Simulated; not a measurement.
We consider WSe2 (within 0.1 Å of P6₃/mmc, No. 194, 12 atoms in the cell; start mp-1028698), described by r²SCAN+rVV10 (PAW).

Run with plane-wave cutoff 560 eV, 12×12×1 k mesh (along the axes of the cell as run), Fermi–Dirac smearing 0.01 eV, no spin polarisation, scalar-relativistic PAW data made under PBE.

Cell (relaxed at this level):

```yaml
crystal:
  lattice:
    - [3.29973, 0.00000, 0.00000]
    - [-1.64986, 2.85765, 0.00000]
    - [0.00000, 0.00000, 26.31220]
  atoms:
    - { symbol: W, position: [0.66667, 0.33333, 0.87501] }
    - { symbol: W, position: [0.33333, 0.66667, 0.12499] }
    - { symbol: W, position: [0.66667, 0.33333, 0.37493] }
    - { symbol: W, position: [0.33333, 0.66667, 0.62507] }
    - { symbol: Se, position: [0.33333, 0.66667, 0.93831] }
    - { symbol: Se, position: [0.66667, 0.33333, 0.06169] }
    - { symbol: Se, position: [0.33333, 0.66667, 0.43823] }
    - { symbol: Se, position: [0.66667, 0.33333, 0.56177] }
    - { symbol: Se, position: [0.66667, 0.33333, 0.68837] }
    - { symbol: Se, position: [0.33333, 0.66667, 0.31163] }
    - { symbol: Se, position: [0.66667, 0.33333, 0.18829] }
    - { symbol: Se, position: [0.33333, 0.66667, 0.81171] }
```

Question: Give the computed band gap, smallest direct gap on the k points sampled and Γ–Γ gap.

Answer: 
band gap: 1.12 eV
smallest direct gap on the k points sampled: 1.61 eV
Γ–Γ gap: 2.77 eV

Spin–orbit coupling is not included.

A start named mp-… is a Materials Project structure, which need not be a measured phase.
